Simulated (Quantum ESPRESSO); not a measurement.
Quantum ESPRESSO is run on a sheet of TiS2 (3 atoms in the cell), and the run fails. The aim is a zone-centre phonon calculation with DFT, PBE, plane waves, PseudoDojo standard norm-conserving (PBE) pseudopotentials.

The self-consistent step had converged with these keywords: prefix = scf; ecutwfc = 85 Ry; occupations = smearing; smearing = mp; degauss = 0.019992 Ry; potentials = {Ti: Ti.upf, S: S.upf}; K_POINTS = automatic 9 9 1 0 0 0; conv_thr = 1e-10 Ry; mixing_beta = 0.2. The next shown step is ph.x.

Input:

```fortran
phonons at the zone centre
&inputph
 prefix = 'scf'
 outdir = './tmp/'
 tr2_ph = 1.0d-14
 fildyn = 'dyn.G'
 epsil = .true.
/
0.0 0.0 0.0
```

Output, abridged:

```
     Reading xml data from directory:

     ./tmp/scf.save/

     G-vector sticks info
     --------------------
     sticks:   dense  smooth     PW     G-vecs:    dense   smooth      PW
     Sum        1003    1003    283               124057   124057   18945

     Reading collected, re-writing distributed wavefunctions in ./tmp/

 %%%%%%%%%%%%%%%%%%%%%%%%%%%%%%%%%%%%%%%%%%%%%%%%%%%%%%%%%%%%%%%%%%%%%%%%%%%%%%
     Error in routine phq_readin (1):
     no elec. field with metals
 %%%%%%%%%%%%%%%%%%%%%%%%%%%%%%%%%%%%%%%%%%%%%%%%%%%%%%%%%%%%%%%%%%%%%%%%%%%%%%

     stopping ...
```

Task: Read the log: what does the program object to, and what is the fix?

Result: The fault is the dielectric response asked with smeared occupations. The response to a homogeneous field is defined for insulators with fixed occupations. To fix it, drop the request, or use fixed occupations in an insulator. The program stopped in the step ph.x before computing anything there.

On the sound input: the starting cell was generated: these elements placed on a structure prototype, without a prior relaxation; it need not be a known phase or ordering of this composition. Its lattice was rescaled in the plane by a random factor within 2.5 % of one. Spin polarisation is off, so a magnetic state, if there is one, cannot be reached.
